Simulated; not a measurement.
# Worked sum: formation energy of InP (wurtzite, P6₃mc) from the elements

Consider the formation energy of InP (wurtzite, P6₃mc) from the elements. Reaction: P (black phosphorus) + In (I4/mmm) → InP (wurtzite). A negative value means that the right-hand side lies lower. The value is per atom of the solid.

InP (wurtzite, P6₃mc), 4 atoms in the cell, strained: lattice held at the given values; this is a cell whose start was taken from, or built on, an entry of a structure database, and that this text hasn't matched to a measured one. Conventional cell: a = 4.168 Å, b = 4.168 Å, c = 6.840 Å, α = 90.00°, β = 90.00°, γ = 120.00°.

Method: PAW, neutral cells at 0 K with nuclei at rest, on structures from PBE+D3(BJ). The program runs with its default PAW set. Other levels take these structures. The lattices are those relaxed with PBE+D3(BJ) or held as stated, so at other levels the solids can be strained. A dispersion term (D3(BJ), or D4 for r2SCAN) was computed beside these levels and is taken off wherever the name lacks it. The PAW files were made for PBE and serve at the other functionals too. Space groups of crystals are read within 0.01 Å. The runs are scalar-relativistic, without spin-orbit coupling.

Total energies of the cells in eV, at zero smearing width. They compare only within one column; the weights balance every element.

```csv
cell,atoms,weight,r2SCAN
InP (wurtzite),4,+2,-12743.45766
P (black phosphorus),4,−1,-3036.47913
In (I4/mmm),1,−4,-5611.81799
```

r2SCAN: 2 × (-12743.45766) − (-3036.47913) − 4 × (-5611.81799) = -3.164 eV; dividing by 8 atoms gives -0.40 eV/atom.

What follows from the r2SCAN value: A formula unit of InP has 2 atoms, so it forms with -0.3955 × 2 = -0.791 eV, or -76.3 kJ/mol at 96.485 kJ/mol per eV.
